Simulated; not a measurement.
ZnS: uniaxial strain ε_zz = −3.00 %

The parent structure is ZnS in the zinc blende structure (space group F-43m, No. 216; a = 5.357 Å). Axes: x, y, z lie along the cube axes.

Modification: uniaxial strain ε_zz = −3.00 %, all other strain components held at zero, atoms relaxed at fixed cell.

All numbers come from Kohn–Sham DFT with the PBEsol functional, run with PAW and 420 eV plane waves, spin-orbit coupling left out. Γ-centred 11×11×11 mesh, Fermi–Dirac width 0.05 eV.

The volume per atom shrinks by 0.576 Å³, from 19.21 Å³ to 18.64 Å³ and the shortest interatomic distance shrinks by 0.0230 Å, from 2.319 Å to 2.297 Å. The energy goes up by 5.9 meV/atom and the pressure (mean of the normal stresses, compression positive) rises by 2.543 GPa (-0.01 GPa → 2.54 GPa). The band gap increases by 0.059 eV to 2.14 eV and the gap character stays direct at Γ. The electron mass is still 0.17 mₑ (at Γ) and the hole mass amounts to 0.19 mₑ along z, 0.64 mₑ across (at Γ). The valence-band top at Γ (three highest levels, from the VBM) becomes 0.00, -0.11, -0.11 eV (base: 0.00, 0.00, 0.00 eV) and the stress (xx, yy, zz, yz, xz, xy; compression positive) amounts to (2.15, 2.15, 3.31, 0.00, 0.00, 0.00) GPa.

Final structure:

```
ZnS
1.0
    0.00000     2.67832     2.59797
    2.67832     0.00000     2.59797
    2.67832     2.67832     0.00000
Zn S
1 1
Direct
  0.00000   0.00000   0.00000
  0.25000   0.25000   0.25000
```

Cost of the whole job for the changed cell (relaxation, final SCF and bands): roughly 14 core-seconds.

Masses are band curvatures over ±0.01 Å⁻¹ around the edge. No phonon test of stability was made. Labels are those of the standard path for the cell's own space group.
